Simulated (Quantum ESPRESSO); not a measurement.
# Quantum ESPRESSO run on Li2Pd (P6/mmm, 3 atoms in the cell): self-consistent single point

Method: PBEsol, GBRV 1.5 ultrasoft (PBESOL) pseudopotentials (plane waves; Quantum ESPRESSO).

Input as run:

```fortran
&CONTROL
 calculation = 'scf'
 prefix = 'scf'
 outdir = './work'
 pseudo_dir = './'
 tprnfor = .true.
 tstress = .true.
/
&SYSTEM
 ibrav = 0
 celldm(1) = 7.9465253984
 nat = 3
 ntyp = 2
 ecutwfc = 40
 ecutrho = 320
 occupations = 'smearing'
 smearing = 'fd'
 degauss = 0.0073499
/
&ELECTRONS
 conv_thr = 1e-10
 mixing_beta = 0.5
/
ATOMIC_SPECIES
Li     6.9400  li_pbesol_v1.4.uspp.F.UPF
Pd   106.4200  pd_pbesol_v1.4.uspp.F.UPF
ATOMIC_POSITIONS {bohr}
Li    0.0000000000    4.5879285779    2.5321007262
Li    3.9732626992    2.2939642889    2.5321007262
Pd    0.0000000000    0.0000000000    0.0000000000
K_POINTS {automatic}
9 9 12  0 0 0
CELL_PARAMETERS {alat}
   1.0000000000     0.0000000000     0.0000000000
  -0.5000000000     0.8660254038     0.0000000000
   0.0000000000     0.0000000000     0.6372850017
```

Output (repeated stretches shortened):

```
     Message from routine setup:
     using ibrav=0 with symmetry is DISCOURAGED, use correct ibrav instead
     G-vector sticks info
     --------------------
     sticks:   dense  smooth     PW     G-vecs:    dense   smooth      PW
     Sum        1393     685    223                26885     9429    1721

     bravais-lattice index     =            0
     lattice parameter (alat)  =       7.9465  a.u.
     unit-cell volume          =     276.9467 (a.u.)^3
     number of atoms/cell      =            3
     number of atomic types    =            2
     number of electrons       =        22.00
     number of Kohn-Sham states=           15
     kinetic-energy cutoff     =      40.0000  Ry
     charge density cutoff     =     320.0000  Ry
     scf convergence threshold =      1.0E-10
     mixing beta               =       0.5000
     number of iterations used =            8  plain     mixing
     Exchange-correlation= SLA  PW   PSX  PSC
                           (   1   4  10   8   0   0   0)

     crystal axes: (cart. coord. in units of alat)
               a(1) = (   1.000000   0.000000   0.000000 )
               a(2) = (  -0.500000   0.866025   0.000000 )
               a(3) = (   0.000000   0.000000   0.637285 )

     reciprocal axes: (cart. coord. in units 2 pi/alat)
               b(1) = (  1.000000  0.577350 -0.000000 )
               b(2) = (  0.000000  1.154701  0.000000 )
               b(3) = (  0.000000 -0.000000  1.569157 )

     ./li_pbesol_v1.4.uspp.F.UPF
     Pseudo is Ultrasoft, Zval =  3.0
     Using radial grid of  751 points,  5 beta functions with:
     Q(r) pseudized with 10 coefficients,  rinner =    1.150   1.150   1.150

     ./pd_pbesol_v1.4.uspp.F.UPF
     Pseudo is Ultrasoft + core correction, Zval = 16.0
     Using radial grid of  887 points,  6 beta functions with:
     Q(r) pseudized with  8 coefficients,  rinner =    1.130   1.130   1.130
                                                       1.130   1.130

     atomic species   valence    mass     pseudopotential
     Li                3.00     6.94000     Li( 1.00)
     Pd               16.00   106.42000     Pd( 1.00)

     24 Sym. Ops., with inversion, found

   Cartesian axes

     site n.     atom                  positions (alat units)
         1        Li     tau(   1) = (   0.0000000   0.5773503   0.3186425  )
         2        Li     tau(   2) = (   0.5000000   0.2886751   0.3186425  )
         3        Pd     tau(   3) = (   0.0000000   0.0000000   0.0000000  )

     number of k points=    84  Fermi-Dirac smearing, width (Ry)=  0.0073
                       cart. coord. in units 2pi/alat
        k(    1) = (   0.0000000   0.0000000   0.0000000), wk =   0.0020576
        k(    2) = (   0.0000000   0.0000000   0.1307631), wk =   0.0041152
        k(    3) = (   0.0000000   0.0000000   0.2615261), wk =   0.0041152
   [... 81 lines left out ...]

     Dense  grid:    26885 G-vectors     FFT dimensions: (  45,  45,  30)

     Smooth grid:     9429 G-vectors     FFT dimensions: (  32,  32,  24)

     Initial potential from superposition of free atoms

     starting charge      20.5984, renormalised to      22.0000

     negative rho (up, down):  7.873E-02 0.000E+00

     Self-consistent Calculation

     iteration #  1     ecut=    40.00 Ry     beta= 0.50
     Davidson diagonalization with overlap
     ethr =  1.00E-02,  avg # of iterations =  2.6

     negative rho (up, down):  7.293E-02 0.000E+00

     total energy              =    -219.53022177 Ry
     estimated scf accuracy    <      15.92614886 Ry

     iteration #  2     ecut=    40.00 Ry     beta= 0.50
     Davidson diagonalization with overlap
     ethr =  1.00E-02,  avg # of iterations =  4.1

     negative rho (up, down):  7.689E-02 0.000E+00

     total energy              =    -227.24271859 Ry
     estimated scf accuracy    <      10.41061260 Ry

     iteration #  3     ecut=    40.00 Ry     beta= 0.50
     Davidson diagonalization with overlap
     ethr =  1.00E-02,  avg # of iterations =  2.0

     negative rho (up, down):  7.731E-02 0.000E+00

     total energy              =    -227.42320338 Ry
     estimated scf accuracy    <       1.82517719 Ry

   [... 9 blocks of this kind left out ...]

     iteration # 13     ecut=    40.00 Ry     beta= 0.50
     Davidson diagonalization with overlap
     ethr =  4.47E-11,  avg # of iterations =  2.0

     negative rho (up, down):  7.634E-02 0.000E+00

     total energy              =    -227.45371206 Ry
     estimated scf accuracy    <          2.3E-09 Ry

     iteration # 14     ecut=    40.00 Ry     beta= 0.50
     Davidson diagonalization with overlap
     ethr =  1.03E-11,  avg # of iterations =  1.5

     negative rho (up, down):  7.634E-02 0.000E+00

     End of self-consistent calculation

          k = 0.0000 0.0000 0.0000 (  1169 PWs)   bands (ev):

   -41.5227 -41.5227 -41.4222 -37.0286 -36.9224   2.8922   4.3589   5.1421
     5.1421   7.1027   7.1027  12.2986  12.2986  13.7486  13.7486

          k = 0.0000 0.0000 0.1308 (  1169 PWs)   bands (ev):

   -41.5208 -41.5208 -41.4419 -37.0265 -36.9208   3.0565   4.4780   5.1957
     5.1957   6.8790   6.8790  12.6380  12.6380  13.7970  13.7970

   [... 82 blocks of this kind left out ...]

     the Fermi energy is     8.1830 ev

!    total energy              =    -227.45371206 Ry
     estimated scf accuracy    <          9.2E-11 Ry
     smearing contrib. (-TS)   =      -0.00215540 Ry
     internal energy E=F+TS    =    -227.45155666 Ry

     The total energy is F=E-TS. E is the sum of the following terms:
     one-electron contribution =    -117.16640247 Ry
     hartree contribution      =      65.53956807 Ry
     xc contribution           =     -37.82434761 Ry
     ewald contribution        =    -138.00037465 Ry

     convergence has been achieved in  14 iterations

     negative rho (up, down):  7.634E-02 0.000E+00

     Forces acting on atoms (cartesian axes, Ry/au):

     atom    1 type  1   force =     0.00000000    0.00000000    0.00000000
   [... zero for the other atoms too ...]

     Total force =     0.000000     Total SCF correction =     0.000000

     negative rho (up, down):  7.634E-02 0.000E+00
          total   stress  (Ry/bohr**3)                   (kbar)     P=       -3.78
  -0.00001532   0.00000000   0.00000000           -2.25        0.00        0.00
   0.00000000  -0.00001532   0.00000000            0.00       -2.25        0.00
   0.00000000   0.00000000  -0.00004635            0.00        0.00       -6.82

   JOB DONE.
```

The run converged in 14 iterations.

The starting cell comes from a database of computed structures (which also holds hypothetical and non-ambient phases and stackings), without a prior relaxation at this level. Spin polarisation is off.
